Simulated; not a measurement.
Functionals compared on the (112) surface of germanium, unpaired: 0 pairs of surface atoms bonded, H on every dangling bond (bottom of the slab: unlike the top, one pair of surface atoms bonded, H on the dangling bonds left, free), in the program (plane waves, PAW). The structure was relaxed with PBE; the other rows are single points on it. Cutoff 420 eV (500 eV for r2SCAN).

Set-up: 54 atoms, 13.5 Å thick at the start with caps and adatoms (thin: gaps and levels are the slab's own); mesh 4x3x1; 0.025 eV smearing; dipole correction on; 8 atoms held, the rest relaxed; no symmetry held; no spin, no spin-orbit, no U. It is one candidate, not shown to be the stable structure of the face. These notes are the PBE run's.

```json
[
 {"functional": "PBE", "gap of the slab on its k-mesh (eV)": "0.77", "highest filled level below the top vacuum level (eV)": "4.60", "rough cost of the single point": "–"},
 {"functional": "r2SCAN", "gap of the slab on its k-mesh (eV)": "(withheld)", "highest filled level below the top vacuum level (eV)": "(withheld)", "rough cost of the single point": "around 30 core-minutes (rough)"}
]
```

**Question.** What belongs in the gaps?

**Answer.** 
- r2SCAN, gap of the slab on its k-mesh (eV): 1.02
- r2SCAN, highest filled level below the top vacuum level (eV): 4.74

The program is a code for electronic structure.
